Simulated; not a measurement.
Subject: the strain energy of AlN, cell A over cell B. The value is E(A) − E(B), in meV per atom.

A: AlN (wurtzite, P6₃mc), 4 atoms in the cell, strained: lattice held at the given values, k-point mesh 11×11×6 on the run's own vectors.
```yaml
crystal:
  lattice:
    - [3.00345, 0.00000, 0.00000]
    - [-1.50172, 2.60106, 0.00000]
    - [0.00000, 0.00000, 5.11730]
  atoms:
    - { symbol: Al, position: [0.66667, 0.33333, 0.50465] }
    - { symbol: Al, position: [0.33333, 0.66667, 0.00465] }
    - { symbol: N, position: [0.66667, 0.33333, 0.87535] }
    - { symbol: N, position: [0.33333, 0.66667, 0.37535] }
```

B: AlN (wurtzite, P6₃mc), 4 atoms in the cell, the unstrained parent of A, close to the PBE equilibrium: lattice held at the given values, k-point mesh 11×11×6 on the run's own vectors.
```
AlN
1.0
    3.12859     0.00000     0.00000
   -1.56429     2.70944     0.00000
    0.00000     0.00000     5.01696
Al N
2 2
Direct
  0.66667   0.33333   0.49929
  0.33333   0.66667   0.99929
  0.66667   0.33333   0.88071
  0.33333   0.66667   0.38071
```

All numbers come from an electronic-structure code, plane waves with PAW, its PAW set soft_1, cutoff 420 eV, 500 eV for r2SCAN. The structures are at rest with PBE, within the held lattices; other levels are single points on them. HSE06 runs on coarser k-point meshes, mended by the PBE difference between the two meshes. Neutral cells; Fermi-Dirac smearing of at most 0.05 eV in the solids, energies taken to zero width. The lattices are those relaxed with PBE or held as stated, so at other levels the solids can be strained, which adds to the spread. A dispersion term (D3(BJ), or D4 for r2SCAN) was computed beside these levels and is taken off wherever the name lacks it. No zero-point or thermal terms.

**Question.** What is the computed value (r2SCAN)?

**Answer.** 36 meV/atom for A less B, so AlN (wurtzite, P6₃mc) (B) lies lower.

**Question.** List the value at the remaining levels and say how far they part.

**Answer.** 
```csv
Method,value (meV/atom),less r2SCAN
PBE,53,17
HSE06,34,-2
```

The levels shown span 19 meV/atom, from HSE06 (34) to PBE (53).
